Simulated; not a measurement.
Structures of equal composition on the (111) surface of diamond (C plane on top): (√3x√3)R30° Bi adatom at H3; (√3x√3)R30° Bi adatom at T4. The slabs share one bottom face, and each structure is named by its start. These are constructed structures in small cells; real faces may alloy, dewet or reconstruct in larger ones, and not all known structures of the face are among them. Slabs of about 10 Å, Fermi-Dirac smearing of 0.025 eV. Bottom of the slabs: H caps. Relaxed from the named starts with such symmetry as they have, on meshes of like density; energies extrapolated to zero smearing; spin only where a row says so; no spin-orbit coupling, no U. Brackets mark spin-polarised runs, whose order is one that fits the cell. Where a second, spin-polarised start was run, the lower counts.

Computed with HSE06, at the PBE geometry (plane waves to 420 eV, PAW).

**Question.** Order them by energy per 1x1 cell (lowest first) at the level HSE06, at the PBE geometry.

**Answer.** (√3x√3)R30° Bi adatom at T4 (0.000 eV), (√3x√3)R30° Bi adatom at H3 (0.111 eV)
